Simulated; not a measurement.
**Al2CdS4 under a change: uniaxial strain ε_xx = +3.00 %**

Start from Al2CdS4 (space group I-4, No. 82; a = 5.5213 Å, c = 10.1538 Å). Axes: x, y, z lie along a, b, c of the conventional cell.

Now apply this change: uniaxial strain ε_xx = +3.00 %, all other strain components held at zero; the atoms relax in the strained cell.

The values are results of PBEsol, no spin-orbit coupling, not measurements. Settings: 9×9×9 k-points, 0.05 eV Fermi–Dirac smearing.

* **Volume per atom**: 22.77 Å³ (base 22.11 Å³)
* **Space group**: C2 (No. 5) (base I-4 (No. 82))
* **Shortest interatomic distance**: 2.265 Å (base 2.261 Å)
* **Energy relative to the base (free energy F)**: +3.6 meV/atom
* **Pressure (mean of the normal stresses, compression positive)**: -11.3 kbar (base 0.0 kbar)
* **Band gap**: 2.64 eV (base 2.82 eV)
* **Gap character**: indirect, k = (0.222, -0.222, 1/3) in the run's primitive reciprocal basis → Γ
* **Electron mass**: 0.32 mₑ along z, 0.23 mₑ across (at Γ) (base 0.36 mₑ along c, 0.23 mₑ across (at Γ))
* **Valley order (the lowest conduction-band minima on the path, energy above the VBM, named in the base's zone)**: Γ 2.64 eV; X (1/2, 1/2, 0) 3.32 eV; X (0, 0, 1/2) 3.33 eV; M (1/2, 1/2, 1/2) 3.57 eV (base Γ 2.82 eV; X (0, 0, 1/2) 3.51 eV; M (1/2, 1/2, 1/2) 3.59 eV)
* **Largest internal atomic displacement**: 0.044 Å
* **Stress (xx, yy, zz, yz, xz, xy; compression positive)**: (-1.72, -0.74, -0.93, 0.00, 0.00, -0.04) GPa

Cost of the whole job for the changed cell (relaxation, final SCF and bands): around 9 core-minutes (rough).

Masses are band curvatures over ±0.01 Å⁻¹ around the edge. Stability against distortions was not tested. Labels are those of the standard path for the cell's own space group.
